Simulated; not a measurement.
An input (r2SCAN+rVV10, scalar-relativistic without spin-orbit coupling):

Input:
```yaml
crystal:
  lattice:
    - [3.294031678, 0, 0]
    - [1.647015839, 2.852715114, 0]
    - [0, 0, 4.4107366388]
  atoms:
    - { symbol: Pb, position: [0, 0, 0] }
    - { symbol: O, position: [0.3333333333, 0.3333333333, 0.2375804198] }
    - { symbol: O, position: [0.6666666667, 0.6666666667, 0.7624195802] }
basis: { ecutwfc: 500, ecutrho_ratio: 4, xc_grid: 4, fft_grid_basis: typed }
kpoints: { mp_grid: { grid: [11, 11, 8] } }
hamiltonian:
  xc: r2scan
  dispersion: rvv10
  pseudopotentials: { kind: paw }
scf: { occupations: { method: fermi_dirac, width: 0.05 } }
relax: { f_tol: 0.005, max_steps: 50, cell: { stress_tol: 0.01, fix: [a, b, gamma] } }
output: { forces: true, stress: true }
checkpoint: { write: state.ck, write_every: 1000 }
```

Which set-up lines will the program print for symmetry, k-points, plane waves at Γ and bands?

Space group P-3m1 (ITA 164) with 12 operations, k-points 110 of 968, 1013 plane waves at Γ, 17 bands.

And the final pressure?

5.10 GPa (compression positive).

No symmetry-breaking start was tried, so stability is untested.
